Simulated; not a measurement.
Take Ge in the diamond structure (space group Fd-3m, No. 227) as the base.

```
CELL_PARAMETERS angstrom
      0.00000     2.88084     2.88084
      2.88084     0.00000     2.88084
      2.88084     2.88084     0.00000
ATOMIC_POSITIONS crystal
  Ge 0.00000 0.00000 0.00000
  Ge 0.25000 0.25000 0.25000
```

Cartesian axes are those of the cell as printed.

Calculations: PBE (PAW, no spin-orbit coupling).

Strains are applied to the cell and any free atomic positions relax.

One change was made to it. Results:

```tsv
quantity	base	after
energy relative to the base (free energy F)	0 meV/atom	+4.6 meV/atom
pressure (mean of the normal stresses, compression positive)	0.0 GPa	0.1 GPa
```

Q: What was done to the base?
A. tensor shear ε_xy = +1.14 %
B. tensor shear ε_xy = +0.86 %
C. tensor shear ε_xy = +1.71 %

A: C, tensor shear ε_xy = +1.71 %. For comparison, the energy relative to the base in the other runs: tensor shear ε_xy = +1.14 % gives +2.0 meV/atom; tensor shear ε_xy = +0.86 % gives +1.2 meV/atom.

Whether these cells are dynamically stable was not tested.
